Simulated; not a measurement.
## A hop of interstitial O in rock-salt SrO, charge state -2

Consider interstitial O in rock-salt SrO, charge state -2. Computed with PBE, PAW (plane waves to 420 eV).

Cell of 64 host sites held at the relaxed PBE lattice; the Γ point alone; Fermi-Dirac width 0.01 eV, spin-restricted; finite-size errors left in. Energies are static. The charge state is imposed; whether it is stable for some Fermi level was not computed. Sites that were not tried may lie lower.

Barriers: single points on a 2×2×2 k-point mesh shifted by half a step at the bands' geometries (they differ from the bands' own by up to 0.11 eV, and are uncertain by about as much).

```json
[
 {"Route": "several atoms move together, O the farthest", "Start site over the lowest site run (eV)": "0.00", "Hop (Å)": "2.59", "Forward barrier (eV)": "1.13", "Backward barrier (eV)": "1.13", "Neighbours at the start": "4 O at 2.74; 4 Sr at 2.24 Å", "Neighbours at the saddle": "2 O at 2.61; 2 Sr at 2.18, 4 Sr at 2.82 Å", "Saddle order": "not checked, on a symmetry element", "Forward, on the band's own sampling (eV)": "1.02"}
]
```

Paths come from nudged elastic bands with a climbing image.  A band can be held on a symmetry element, so unchecked saddle points there may be too high.
